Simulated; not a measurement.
Cl on the 1x1 (0001) surface of PdCoO2 (cut with top plane Pd), one in a 1x1 cell, energies for each (7.1 Å²). Energies are against ½ Cl2(g), without zero-point or thermal terms; each row is named by its start.

Host crystal: PdCoO2, a metal or without a clear band gap (PBE).

Level of theory: PBE, without spin polarisation (plane waves to 420 eV, PAW); magnetism of the Pd-terminated surface was not tried.

### Question
Which site binds most strongly?
A) hollow Pd-Pd-Pd over Co at depth 3.0 Å
B) hollow Pd-Pd-Pd over O at depth 4.0 Å
C) bridge Pd-Pd (span 2.9 Å)
D) top Pd

### Answer
D, top Pd. Adsorption energies: top Pd -0.90 eV; bridge Pd-Pd (span 2.9 Å) -0.35 eV; hollow Pd-Pd-Pd over Co at depth 3.0 Å -0.29 eV; hollow Pd-Pd-Pd over O at depth 4.0 Å -0.26 eV.
